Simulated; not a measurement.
# How the band gap of α-quartz-type GeO2 (metastable phase) moves with the method

No measured gap is used here.

```json
[
 {"level (code)": "LDA+SOC", "value (eV)": "3.27 (indirect)", "cell (Å³/atom)": "13.53"},
 {"level (code)": "BLYP", "value (eV)": "3.45 (indirect)", "cell (Å³/atom)": "13.53"},
 {"level (code)": "PBEsol+SOC", "value (eV)": "3.36 (indirect)", "cell (Å³/atom)": "13.53"},
 {"level (code)": "revPBE", "value (eV)": "3.19 (indirect)", "cell (Å³/atom)": "14.99"},
 {"level (code)": "RPBE", "value (eV)": "3.59 (indirect)", "cell (Å³/atom)": "13.53"},
 {"level (code)": "PBE-D3(BJ)", "value (eV)": "3.30 (indirect)", "cell (Å³/atom)": "13.72"},
 {"level (code)": "PBE-D4", "value (eV)": "3.31 (indirect)", "cell (Å³/atom)": "13.57"},
 {"level (code)": "r²SCAN+SOC", "value (eV)": "4.07 (indirect)", "cell (Å³/atom)": "13.53"},
 {"level (code)": "r²SCAN-D4", "value (eV)": "4.25 (indirect)", "cell (Å³/atom)": "13.32"},
 {"level (code)": "B3LYP (VWN-RPA form)", "value (eV)": "5.53 (indirect)", "cell (Å³/atom)": "13.53"},
 {"level (code)": "HSE06+SOC", "value (eV)": "5.32 (indirect)", "cell (Å³/atom)": "13.53"},
 {"level (code)": "PBE0+SOC", "value (eV)": "6.06 (indirect)", "cell (Å³/atom)": "13.53"}
]
```

Computed values are for a static lattice. Spin–orbit coupling is included only where a level's name says +SOC; with heavier elements it mostly lowers gaps and can invert bands.  revPBE: the cell is over a tenth larger than the published one: the level's own overestimate, in the same quartz-type structure. Values are at the measured cell (atoms relaxed with PBEsol); revPBE at the level's own equilibrium cell; PBE-D3(BJ) at the level's own relaxed cell; PBE-D4 at the level's own relaxed cell; r²SCAN-D4 at the level's own equilibrium cell. Cutoffs and k meshes differ between the levels. The program's density-functional and Hartree–Fock values are scalar-relativistic unless marked +SOC, with PAW data made under PBE.

The program is an electronic-structure code.
